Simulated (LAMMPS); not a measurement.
Molecular dynamics of 160 Cd and 160 Se atoms arriving one at a time, 3 ps apart with 0.2 eV each, on 1053 Å² of the (001) face of CdTe (zinc blende) held at 270 K.

Model: classical MD, pair style sw, file CdTeZnSeHgS0.sw; code LAMMPS.

Question: Estimate the crystalline share of the atoms inside the film for this model.

Answer: crystalline share of the atoms inside the film: 0.57.

Caution: growth rates of MD are many orders above those of real deposition. Caution: the face is polar, and the substrate ends in a Cd layer.
